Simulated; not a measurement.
Seebeck coefficient (μV/K, mean over directions) of n-type CdSe (P6_3mc) against carrier density, PBEsol, rigid bands. Computed gap 0.54 eV; densities at which minority carriers matter at this gap, or further valleys turn the trend, are left out. Conductivity mass 0.067 mₑ (harmonic mean over directions), N_c = 3.8e17 cm⁻³ at 300 K.

```
electron density  300 K  500 K
----------------  -----  -----
1e18 cm⁻³          -152   -215
3e18 cm⁻³           [?]   -140
1e19 cm⁻³           -49    -81
3e19 cm⁻³           -29    -49
1e20 cm⁻³           -18    [?]
3e20 cm⁻³           -12    [?]
```

### Question
Complete the blanks.

### Answer

- 3e18 cm⁻³, 300 K: -90
- 1e20 cm⁻³, 500 K: -30
- 3e20 cm⁻³, 500 K: -20

Rigid bands with a gap fixed in temperature, one relaxation time for all states, no polarons or phonon drag, and whether or not such doping can be reached. Spin-orbit coupling is left out.
